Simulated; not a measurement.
A structure of (MgO)6/(LiF)6 rock salt (001) superlattice on MgO off equilibrium:

```yaml
crystal:
  lattice:
    - [3.00776, 0.00000, 0.00000]
    - [0.00000, 3.00776, 0.00000]
    - [0.00000, 0.00000, 24.60287]
  atoms:
    - { symbol: Mg, position: [0.00000, 0.00000, 0.00000] }
    - { symbol: O, position: [0.50000, 0.50000, 0.00000] }
    - { symbol: Mg, position: [0.50000, 0.50000, 0.08645] }
    - { symbol: O, position: [0.00000, 0.00000, 0.08645] }
    - { symbol: Mg, position: [0.00000, 0.00000, 0.17289] }
    - { symbol: O, position: [0.50000, 0.50000, 0.17289] }
    - { symbol: Mg, position: [0.50000, 0.50000, 0.25934] }
    - { symbol: O, position: [0.00000, 0.00000, 0.25934] }
    - { symbol: Mg, position: [0.00000, 0.00000, 0.34578] }
    - { symbol: O, position: [0.50000, 0.50000, 0.34578] }
    - { symbol: Mg, position: [0.50000, 0.50000, 0.43223] }
    - { symbol: O, position: [0.00000, 0.00000, 0.43223] }
    - { symbol: Li, position: [0.00000, 0.00000, 0.51556] }
    - { symbol: F, position: [0.50000, 0.50000, 0.51556] }
    - { symbol: Li, position: [0.50000, 0.50000, 0.59578] }
    - { symbol: F, position: [0.00000, 0.00000, 0.59578] }
    - { symbol: Li, position: [0.00000, 0.00000, 0.67600] }
    - { symbol: F, position: [0.50000, 0.50000, 0.67600] }
    - { symbol: Li, position: [0.50000, 0.50000, 0.75622] }
    - { symbol: F, position: [0.00000, 0.00000, 0.75622] }
    - { symbol: Li, position: [0.00000, 0.00000, 0.83645] }
    - { symbol: F, position: [0.50000, 0.50000, 0.83645] }
    - { symbol: Li, position: [0.50000, 0.50000, 0.91667] }
    - { symbol: F, position: [0.00000, 0.00000, 0.91667] }
```

The numbers are results of PBE (plane waves to 420 eV, PAW), not measurements. No spin–orbit coupling. Its k-point mesh 8×8×1, Fermi–Dirac width 0.01 eV.

Task: What forces act on the atoms (eV/Å, in the order given), and what is the pressure?

Result: 
| atom | Fx | Fy | Fz |
|---|---|---|---|
| Mg1 | 0.000 | 0.000 | 0.495 |
| O2 | 0.000 | 0.000 | -0.334 |
| Mg3 | 0.000 | 0.000 | -0.006 |
| O4 | 0.000 | 0.000 | -0.007 |
| Mg5 | 0.000 | 0.000 | 0.000 |
| O6 | 0.000 | 0.000 | 0.001 |
| Mg7 | 0.000 | 0.000 | 0.000 |
| O8 | 0.000 | 0.000 | -0.001 |
| Mg9 | 0.000 | 0.000 | 0.006 |
| O10 | 0.000 | 0.000 | 0.007 |
| Mg11 | 0.000 | 0.000 | -0.495 |
| O12 | 0.000 | 0.000 | 0.334 |
| Li13 | 0.000 | 0.000 | -0.281 |
| F14 | 0.000 | 0.000 | 0.433 |
| Li15 | 0.000 | 0.000 | 0.016 |
| F16 | 0.000 | 0.000 | 0.015 |
| Li17 | 0.000 | 0.000 | -0.001 |
| F18 | 0.000 | 0.000 | -0.001 |
| Li19 | 0.000 | 0.000 | 0.001 |
| F20 | 0.000 | 0.000 | 0.001 |
| Li21 | 0.000 | 0.000 | -0.016 |
| F22 | 0.000 | 0.000 | -0.015 |
| Li23 | 0.000 | 0.000 | 0.281 |
| F24 | 0.000 | 0.000 | -0.433 |

Pressure: -1.42 GPa.
